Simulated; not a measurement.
Given:

End structure of a constructed model of the (111) surface of fcc Ni, ferromagnetic, from a spin-polarised start, (√3x√3)R30° surface alloy, Mn on one Ni site of the top plane (bottom of the slab: a bare face, its two planes held):

```
CELL_PARAMETERS angstrom
      3.73286     2.15517     0.00000
     -3.73286     2.15517     0.00000
      0.00000     0.00000    26.50000
ATOMIC_POSITIONS crystal
  Ni 0.00000 0.66667 0.30774
  Ni 0.33333 0.33333 0.30774
  Ni 0.66667 0.00000 0.30774
  Ni 0.00000 0.33333 0.38442
  Ni 0.33333 0.00000 0.38442
  Ni 0.66667 0.66667 0.38442
  Ni 0.00000 0.00000 0.46097
  Ni 0.33333 0.66667 0.46090
  Ni 0.66667 0.33333 0.46090
  Ni 0.00000 0.66669 0.53745
  Ni 0.33331 0.33331 0.53745
  Ni 0.66669 0.00000 0.53745
  Ni 0.00000 0.33101 0.61512
  Ni 0.33101 0.00000 0.61512
  Ni 0.66899 0.66899 0.61512
  Mn 0.00000 0.00000 0.69727
  Ni 0.33333 0.66667 0.68944
  Ni 0.66667 0.33333 0.68944
```

Model: 18-atom slab, 10.2 Å thick at the start (thin: gaps and levels are the slab's own), 10x10x1 mesh, Fermi-Dirac 0.1 eV, dipole correction, 6 atoms held, the rest relaxed; symmetry of the start imposed; spin-polarised, with the Mn moment started against the host's; in the end the upper two Ni planes point along Mn (-3.5 μB) and against the four lower Ni planes, a higher magnetic state with a wall inside the slab, about 1.4 μB a cell in total; orders that need a larger cell were not tried, no spin-orbit, no U. In PBE it lies 0.07 eV a 1x1 cell over the lowest computed state of the same surface alloy, so the work function below is that of this higher state.

### Question
Give the work function of the top face at the level PBE.

### Answer
4.90 eV
